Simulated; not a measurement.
Take Au in the fcc (Cu type) structure (space group Fm-3m, No. 225; a = 4.158 Å; relaxed with 0.1 eV smearing) as the base. Axes: x, y, z lie along the cube axes.

Level of theory: PBE (PAW; 420 eV plane waves; scalar-relativistic without spin-orbit coupling).

A first run, uniaxial strain ε_zz = −1.00 %, gives secant values C11 ≈ 160 GPa and C12 ≈ 140 GPa from its stress. A second run applies biaxial strain −0.93 %, plane normal [001], relaxed out of plane.

Task: What does linear elasticity predict for −ε⊥/ε∥ in the second run, and what does the run give?

Result: Linear elasticity: 2 C12/C11 = 1.75. The run gives 1.77; any difference comes from nonlinear terms at these strains and numerical noise.

Stability against distortions was not tested.
